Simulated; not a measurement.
Consider this model of amorphous IGZO (In7Ga9Zn12O35). The frame is taken from the quench, at a set temperature of 300 K (mean kinetic temperature of the stretch 308 K), run with the CHGNet potential and a short-range wall. O atoms were pushed apart under 1.9 Å during the dynamics, to hinder bonds among them. The volume is set by the preparation, not predicted. It is a model cell: composition and starting density were chosen by hand, and all elements were melted together. Formal charges leave 2 electrons over. The stretch lasted under a few ps.

```yaml
crystal:
  lattice:
    - [9.23458, 0.00000, 0.00000]
    - [0.00000, 9.23458, 0.00000]
    - [0.00000, 0.00000, 9.23458]
  atoms:
    - { symbol: In, position: [0.74266, 0.27079, 0.16690] }
    - { symbol: In, position: [0.49698, 0.11220, 0.40039] }
    - { symbol: In, position: [0.04853, 0.83263, 0.58502] }
    - { symbol: In, position: [0.52548, 0.47916, 0.34272] }
    - { symbol: In, position: [0.46268, 0.61649, 0.68059] }
    - { symbol: In, position: [0.59362, 0.85584, 0.04627] }
    - { symbol: In, position: [0.00398, 0.91722, 0.18337] }
    - { symbol: Ga, position: [0.10119, 0.22557, 0.22097] }
    - { symbol: Ga, position: [0.38191, 0.94788, 0.74078] }
    - { symbol: Ga, position: [0.71715, 0.80644, 0.47390] }
    - { symbol: Ga, position: [0.78691, 0.36190, 0.77756] }
    - { symbol: Ga, position: [0.59809, 0.14879, 0.89804] }
    - { symbol: Ga, position: [0.77913, 0.01692, 0.68444] }
    - { symbol: Ga, position: [0.35739, 0.30036, 0.74306] }
    - { symbol: Ga, position: [0.31781, 0.80334, 0.38275] }
    - { symbol: Ga, position: [0.79246, 0.66109, 0.19835] }
    - { symbol: Zn, position: [0.09205, 0.54278, 0.18229] }
    - { symbol: Zn, position: [0.15482, 0.16427, 0.55483] }
    - { symbol: Zn, position: [0.33197, 0.00268, 0.11987] }
    - { symbol: Zn, position: [0.20228, 0.48062, 0.48082] }
    - { symbol: Zn, position: [0.88098, 0.50257, 0.48466] }
    - { symbol: Zn, position: [0.09517, 0.11589, 0.85943] }
    - { symbol: Zn, position: [0.56016, 0.51458, 0.97356] }
    - { symbol: Zn, position: [0.80943, 0.70699, 0.84047] }
    - { symbol: Zn, position: [0.20245, 0.75106, 0.92335] }
    - { symbol: Zn, position: [0.87800, 0.18659, 0.45383] }
    - { symbol: Zn, position: [0.33411, 0.31862, 0.07486] }
    - { symbol: Zn, position: [0.08428, 0.49209, 0.79135] }
    - { symbol: O, position: [0.03658, 0.60584, 0.57743] }
    - { symbol: O, position: [0.59738, 0.63051, 0.17885] }
    - { symbol: O, position: [0.59665, 0.68041, 0.86648] }
    - { symbol: O, position: [0.58535, 0.34980, 0.81850] }
    - { symbol: O, position: [0.87925, 0.49262, 0.27177] }
    - { symbol: O, position: [0.54071, 0.37534, 0.12281] }
    - { symbol: O, position: [0.86731, 0.79670, 0.34500] }
    - { symbol: O, position: [0.38179, 0.80525, 0.58919] }
    - { symbol: O, position: [0.13091, 0.74165, 0.12091] }
    - { symbol: O, position: [0.83730, 0.33571, 0.59842] }
    - { symbol: O, position: [0.27694, 0.58839, 0.83337] }
    - { symbol: O, position: [0.88570, 0.50783, 0.86436] }
    - { symbol: O, position: [0.10675, 0.30912, 0.41117] }
    - { symbol: O, position: [0.64179, 0.28001, 0.37722] }
    - { symbol: O, position: [0.14434, 0.91410, 0.39090] }
    - { symbol: O, position: [0.67154, 0.99899, 0.50113] }
    - { symbol: O, position: [0.62421, 0.09424, 0.09025] }
    - { symbol: O, position: [0.31600, 0.59948, 0.34865] }
    - { symbol: O, position: [0.15253, 0.28293, 0.74071] }
    - { symbol: O, position: [0.83137, 0.81099, 0.66014] }
    - { symbol: O, position: [0.13185, 0.07332, 0.06342] }
    - { symbol: O, position: [0.82819, 0.15968, 0.83360] }
    - { symbol: O, position: [0.13000, 0.37018, 0.09103] }
    - { symbol: O, position: [0.39126, 0.41638, 0.57858] }
    - { symbol: O, position: [0.16628, 0.91323, 0.77457] }
    - { symbol: O, position: [0.91178, 0.13065, 0.24355] }
    - { symbol: O, position: [0.45948, 0.90958, 0.28354] }
    - { symbol: O, position: [0.63926, 0.62087, 0.50206] }
    - { symbol: O, position: [0.38798, 0.18845, 0.90462] }
    - { symbol: O, position: [0.35734, 0.11335, 0.60994] }
    - { symbol: O, position: [0.33000, 0.18200, 0.25175] }
    - { symbol: O, position: [0.82419, 0.79955, 0.04222] }
    - { symbol: O, position: [0.96876, 0.05796, 0.59917] }
    - { symbol: O, position: [0.38849, 0.87872, 0.95121] }
    - { symbol: O, position: [0.59429, 0.99434, 0.77660] }
```

Method: PBE, scalar-relativistic without spin-orbit coupling (plane waves to 420 eV, PAW). Sampling: the zone centre alone; Fermi-Dirac width 0.02 eV; no spin polarisation.

Task: What static pressure (without the ions' kinetic part) does the frame have on this sampling and cutoff?

Result: 3.30 GPa

Task: What forces act on the atoms?

Result: 
| atom | Fx | Fy | Fz |
|---|---|---|---|
| In1 | 0.25 | 0.18 | 0.46 |
| In2 | -1.03 | -0.42 | 0.47 |
| In3 | 0.74 | 0.46 | -0.12 |
| In4 | -0.47 | 0.48 | 0.40 |
| In5 | 0.18 | -0.11 | -0.05 |
| In6 | -0.21 | -0.27 | 0.37 |
| In7 | -0.52 | -0.41 | 0.55 |
| Ga8 | 0.86 | -1.06 | 0.77 |
| Ga9 | -0.27 | 0.40 | -0.04 |
| Ga10 | -0.63 | -0.36 | 0.66 |
| Ga11 | -0.29 | -1.12 | 0.74 |
| Ga12 | -0.30 | 1.40 | 0.60 |
| Ga13 | 0.22 | 0.38 | 0.12 |
| Ga14 | 0.46 | -0.76 | -1.21 |
| Ga15 | 0.14 | -0.30 | 0.24 |
| Ga16 | 0.72 | 0.20 | 0.38 |
| Zn17 | -0.07 | 1.55 | 0.21 |
| Zn18 | 0.13 | -0.51 | -0.05 |
| Zn19 | -0.09 | 0.61 | -0.10 |
| Zn20 | -0.18 | 0.45 | 0.43 |
| Zn21 | -0.46 | 0.07 | 0.09 |
| Zn22 | -0.39 | -0.37 | -0.08 |
| Zn23 | -0.14 | -0.24 | 0.69 |
| Zn24 | 0.09 | -0.50 | 0.13 |
| Zn25 | 0.15 | 1.11 | 0.68 |
| Zn26 | -0.57 | 0.11 | 0.02 |
| Zn27 | 1.03 | -0.51 | 0.08 |
| Zn28 | 0.40 | -0.08 | -0.43 |
| O29 | 1.30 | -0.82 | 0.23 |
| O30 | 0.56 | 1.75 | -0.34 |
| O31 | -0.01 | 0.06 | -0.79 |
| O32 | 0.74 | 0.24 | -0.21 |
| O33 | 0.27 | -0.12 | -1.11 |
| O34 | -1.03 | 0.13 | -0.36 |
| O35 | -0.28 | -0.59 | -1.04 |
| O36 | -0.02 | -0.04 | -0.33 |
| O37 | -0.15 | -0.79 | -0.08 |
| O38 | 0.45 | 0.42 | -2.29 |
| O39 | 0.21 | -1.75 | -0.64 |
| O40 | 0.45 | 0.49 | 0.55 |
| O41 | -0.86 | -0.40 | -0.45 |
| O42 | 0.43 | 0.42 | -0.10 |
| O43 | 0.69 | -0.33 | -0.21 |
| O44 | 0.57 | 0.13 | -0.13 |
| O45 | -0.06 | -1.42 | -0.58 |
| O46 | 0.05 | 0.17 | -0.32 |
| O47 | -0.48 | 0.90 | 0.64 |
| O48 | -0.66 | 0.50 | 0.48 |
| O49 | -0.46 | -0.36 | 0.33 |
| O50 | -0.73 | 0.11 | 0.82 |
| O51 | 0.44 | 0.47 | -0.85 |
| O52 | 0.04 | 0.77 | 0.16 |
| O53 | -0.17 | 0.13 | 0.18 |
| O54 | 0.41 | 0.59 | 0.61 |
| O55 | -0.10 | -0.30 | -0.41 |
| O56 | -0.02 | -0.06 | 0.14 |
| O57 | -0.40 | -0.22 | 0.65 |
| O58 | 0.40 | 0.18 | -0.25 |
| O59 | -0.81 | 0.07 | -0.38 |
| O60 | -0.02 | -0.06 | 0.26 |
| O61 | 0.09 | -0.27 | -0.45 |
| O62 | -0.16 | 0.38 | 0.10 |
| O63 | -0.43 | -0.79 | 0.15 |
(forces in eV/Å)
